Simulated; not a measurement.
Adsorption energy and surface dipole of F on the (100) surface of silicon (p(2x2) alternately buckled dimers; a constructed slab, bottom: monofluoride dimers), one in a cell of 60 Å², started at the site 'top Si', worked from the runs' numbers; total energies count from the potentials' own zero.

Level of theory: RPBE, at the PBE geometry (plane waves to 420 eV, PAW).

Set-up: 37 atoms, 11.1 Å thick at the start with caps and adatoms under the adsorbate (thin: gaps and levels are the slab's own); mesh 3x3x1; 0.01 eV smearing; dipole correction on; single point; on the structure that PBE left under its start's symmetry; spin-polarised, ending with about 0.3 μB a cell, a value that depends on the mesh; orders that need a larger cell were not tried, no spin-orbit, no U, no dispersion correction. The slab shows no gap over 0.04 eV on its mesh. At the end it is bonded to Si. In PBE it is, or lies within 0.03 eV of, the lowest of the starts that converged; the order may differ at this level.

```
quantity                                                            value
----------------------------------------------------------  -------------
slab with the adsorbate                                     -24496.726 eV
clean slab, same cell and mesh                              -23684.740 eV
reference, ½ F2(g)                                            -807.793 eV
area of the cell                                                 59.84 Å²
change of the step from the bottom to the top vacuum level       0.277 eV
```

Task: What is the adsorption energy against this reference?

Result: E(slab + adsorbate) − E(slab) − E(reference) = -4.19 eV, so in this state the adsorbate is more stable than in the reference, at a coverage of 1.67 a nm².

Task: What dipole does adsorption add to the slab along the outward normal (Helmholtz relation, ε₀ = 0.005526 e/(V·Å))?

Result: p = −ε₀·A·ΔV = -0.092 e·Å = -0.44 D; its negative end points to the vacuum, which raises the vacuum level.
